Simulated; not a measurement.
**PBE against r2SCAN: CsPbCl3, pressure 75 GPa**

Take CsPbCl3 in the cubic perovskite structure (space group Pm-3m, No. 221; a = 5.7356 Å) as the base.

(Cell as relaxed with PBE.)

Levels (PAW): PBE (420 eV, no spin-orbit coupling); r2SCAN (500 eV, no SOC).

Each level relaxes its own structure.

```
base                      PBE    r2SCAN
-------------------  --------  --------
volume per atom      37.74 Å³  36.52 Å³
lattice parameter a   5.736 Å   5.674 Å
band gap              2.21 eV   2.46 eV
```

Perturbation: a hydrostatic pressure of 75 GPa.

```json
[
 {"quantity": "band gap", "PBE": "zero", "r2SCAN": "?"},
 {"quantity": "shortest interatomic distance", "PBE": "2.264 Å", "r2SCAN": "?"}
]
```

### Question
Predict the r2SCAN column.

### Answer

- band gap, r2SCAN: zero
- shortest interatomic distance, r2SCAN: 2.265 Å

The two agree on the band gap. Neither level is exact; r2SCAN is the comparison here, not a measurement.

A case with no gap was solved on a k-mesh chosen for an insulator, which is coarse for it. With Pb present, leaving out spin-orbit coupling can change the band edges. Load acts through the strain it causes; cell and atoms are relaxed under it. No phonon test of stability was made. No other phases were tried under pressure. All final runs are without spin polarisation. Many cubic perovskites are stable only at high temperature; tilts and polar distortions were not tested. This is not the structure that CsPbCl3 has at room temperature and ambient pressure. The zero or small gap of CsPbCl3 under pressure 75 GPa can change with the level of theory.
